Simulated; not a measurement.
# Be2C: energy against strain

Be2C (antifluorite, Fm-3m, 6.758 Å³/atom at rest) under an equal strain ε in the (001) plane with the normal axis free, as in a coherent film. PBE in a plane-wave DFT program (PAW, default set), 420 eV, 13×13×13 Γ-centred mesh, Fermi-Dirac smearing 0.05 eV; ions are relaxed within the symmetry of each cell.

Here s stands for strain and y for E less E0.

| strain (%) | E less E0 (meV/atom) |
|---|---|
| -3.00 | ? |
| -1.50 | 5.73 |
| -1.00 | 2.52 |
| -0.50 | 0.62 |
| 0.00 | 0.00 |
| 0.50 | 0.61 |
| 1.00 | 2.43 |
| 1.50 | 5.42 |

The 7 complete rows are fitted with a parabola, y against s. Least squares gives y = -0.003 - 0.0800·s + 2.4790·s². Residuals (row less fit): 0.035, -0.036, -0.037, 0.003, 0.033, 0.034, -0.035; standard error 0.043 (degrees of freedom: 4). Twice the quadratic coefficient over the volume, 2 × 2.4790 meV × 10⁴ × 0.1602 / 6.758 Å³, is twice the biaxial elastic modulus of this plane = 1175 ± 9 GPa.

### Question
Predict the withheld y at s = -3.00 from the fit, and compare with the calculation.

### Answer
y = -0.003 - 0.0800 × (-3.0) + 2.4790 × (-3.0)² = 22.548 meV/atom. The calculation gives 23.63 meV/atom, 1.082 meV/atom above the prediction (4.6 % of the range of y in the table). The row lies outside the fitted rows, so this is an extrapolation. From the scatter of the fitted rows alone, a prediction at this place has a standard error of 0.164 meV/atom, so the miss is 6.6 times that.

One order more, fitted to all 13 runs of the series, follows each within 0.01, so the miss is the next term of a smooth law. Rows are the converged runs of the series near zero and its far end; series whose fitted rows scatter by over a few per cent of the range, as at a crossing or softening among them, aren't shown in this form. Most that stay on the fit to the last digits aren't either.
